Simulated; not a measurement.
Terminations of the (0001) surface of wurtzite AlN (Al plane on top), measured from the surface '2x2 with 3 H on 4 top atoms'. Atoms come from or go to: Al: fcc Al, H: ½ H2(g), In: tetragonal indium, Mg: hcp Mg, N: ½ N2(g), O: ½ O2(g), Si: silicon. ΔE is the energy of forming the row's surface from that one (negative: more stable at these reservoirs; fcc Al and N2 can't both be in equilibrium with AlN, so rows that exchange Al stand at the Al-rich limit, the row that adds N at the N-rich one, and their ΔE don't rank them against each other); the vacuum level's shift is aligned on the shared bottom. No zero-point or thermal terms. These are constructed structures in small cells; real faces may alloy, dewet or reconstruct in larger ones, and not all known structures of the face are among them. Slabs of about 13 Å with all that they carry, Fermi-Dirac smearing of 0.025 eV. Bottom of the slabs: H on 3 of 4 N atoms, the fourth bare. Gaps, moments and work functions are those of the whole thin polar slab, where states of the bottom face and the field inside can count, not of the top face alone. Relaxed from the named starts with such symmetry as they have, on meshes of like density; energies extrapolated to zero smearing; no spin-orbit coupling, no U. Spin-polarised runs, if any, are marked in brackets, and their order is one that fits the cell; the others ran without spin. Where a second, spin-polarised start was run, the lower counts. A dash marks a value that is undefined for that row (no clear gap, or no work function of a gapped slab) or was not read reliably on its mesh.

Computed with PBE (plane waves to 420 eV, PAW).

```tsv
surface	atoms added per 1x1	ΔE per 1x1 (eV)	slab gap (eV)	shift of the vacuum level (eV)	work function (eV)
2x2 with 3 OH on 4 top atoms [spin start, no net moment]	+0.75 O	-2.78	1.80	-0.57	–
2x2 In adatom at T4	-0.75 H, +0.25 In	___	–	-2.07	–
2x2 N adatom at H3	-0.75 H, +0.25 N	___	0.67	-0.92	–
2x2 O adatom at H3 [spin, 0.9 μB a cell]	-0.75 H, +0.25 O	-0.53	–	-2.05	–
2x2 Mg adatom at T4 [spin, 1.0 μB a cell]	-0.75 H, +0.25 Mg	0.80	–	-3.04	–
2x2 with 3 H on 4 top atoms	none	0.00	1.89	0.00	–
2x2 Al adatom at T4	+0.25 Al, -0.75 H	___	0.26	-1.87	–
OH on every top atom [spin, 1.0 μB a cell]	+0.25 H, +1 O	-3.27	–	-1.56	6.97
H on every top atom [spin, 1.0 μB a cell]	+0.25 H	0.45	–	-0.60	7.67
2x2 Al vacancy	-0.25 Al, -0.75 H	1.11	0.95	-3.28	–
2x2 Mg adatom at H3 [spin, 0.3 μB a cell]	-0.75 H, +0.25 Mg	0.86	–	-3.36	2.81
2x2 Si adatom at H3 [spin, 1.0 μB a cell]	-0.75 H, +0.25 Si	0.75	0.42	-0.75	–
```

Q: Some entries are withheld; supply them.

A: 
- 2x2 In adatom at T4, ΔE per 1x1 (eV): 0.67
- 2x2 N adatom at H3, ΔE per 1x1 (eV): 0.32
- 2x2 Al adatom at T4, ΔE per 1x1 (eV): 0.74
